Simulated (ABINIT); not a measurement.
# Converging the plane-wave cutoff: CuZn (P4mm, 2 atoms in the cell)

```
CELL_PARAMETERS angstrom
      2.94115     0.00000     0.00000
      0.00000     2.94115     0.00000
      0.00000     0.00000     2.94115
ATOMIC_POSITIONS crystal
  Zn 0.50000 0.50000 0.51700
  Cu 0.00000 0.00000 0.00000
```

Method of the run: PBE, PAW (JTH v2.0 PBE PAW) (plane waves; ABINIT).

Base settings: pseudos = [Zn.GGA_PBE-JTH.xml, Cu.GGA_PBE-JTH.xml]; ecut = 816 eV; pawecutdg = 1633 eV; pawxcdev = 0; ixc = 11; occopt = 7; tsmear = 0.1 eV; ngkpt = 4 4 4; nshiftk = 1; shiftk = 0 0 0.

Moved along: pawecutdg.

The second cell is the first with its lattice scaled by 0.98.

The mesh stays at the base's, so the ladder's end is converged at best in this setting alone.

Only quantities that move along the ladder and can be compared are tabulated.

The count of work is k-points × plane waves × bands × iterations; it is no time. 

The starting cell has typed, rounded lattice constants, without a prior relaxation at this level. Its lattice was rescaled by up to half a per cent. One atom was moved a little off its site on purpose. Spin polarisation is off. Without a gap this mesh is coarse (it stands for a supercell whose shortest vector is 12 Å).

| ecut | free energy less the last step's (meV/atom) | energy of the compressed cell less the first (meV/atom) | pressure (GPa) | largest difference of a force vector from the last step's (eV/Å) | count of work / last |
|---|---|---|---|---|---|
| 272 eV | 1847.20 | 180.71 | -163.54 | 0.015 | 0.029 |
| 327 eV | 284.17 | 45.96 | -14.90 | 0.002 | 0.048 |
| 381 eV | 177.86 | 31.50 | 1.19 | 0.000 | 0.063 |
| 408 eV | 165.60 | 31.37 | 0.23 | 0.001 | 0.072 |
| 435 eV | 146.82 | 29.43 | -1.09 | 0.002 | 0.073 |
| 490 eV | 86.87 | 30.99 | -2.37 | 0.002 | 0.096 |
| 571 eV | 25.36 | 29.96 | 0.13 | 0.001 | 0.12 |
| 653 eV | 11.50 | 29.64 | 1.81 | 0.000 | 0.14 |
| 735 eV | 10.76 | 28.87 | 1.77 | 0.001 | 0.19 |
| 816 eV | 7.57 | 28.92 | 1.54 | 0.001 | 0.22 |
| 898 eV | 3.69 | 29.09 | 1.70 | 0.001 | 0.31 |
| 980 eV | 1.91 | 29.11 | 1.87 | 0.001 | 0.30 |
| 1088 eV | 1.47 | 29.08 | 1.89 | 0.001 | 0.31 |
| 1225 eV | 0.99 | 29.03 | 1.86 | 0.001 | 0.37 |
| 1415 eV | 0.28 | 29.09 | 1.90 | 0.000 | 0.53 |
| 1633 eV | 0.09 | 29.09 | 1.92 | 0.000 | 0.63 |
| 1959 eV | 0.00 | 28.99 | 1.91 | 0.000 | 1.0 |

Coarsest ecut that holds the free energy within 0.5 meV/atom of the last step, with all finer ones: 1415 eV; the step before is off by 0.99 meV/atom.

Coarsest ecut that holds the forces within 0.01 eV/Å of the last step, with all finer ones: 327 eV, at 0.048 of the last step's count of work; the step before is off by 0.015 eV/Å.

Coarsest ecut that holds the pressure within 1 GPa of the last step, with all finer ones: 653 eV, at 0.14 of the last step's count of work; the step before is off by 1.8 GPa.

The energy difference between the two cells stays within 1 meV/atom of the last step's from 571 eV on, the total only from 1225 eV on: much of the error is common to both cells and cancels.

Two neighbours can agree and both be off: 653 eV and 735 eV differ by 0.73 meV/atom in the free energy, yet lie about 11 meV/atom from the last step.

At the lowest cutoff the pressure lies 165 GPa under the last step's, the usual sign of Pulay stress in an incomplete plane-wave basis.
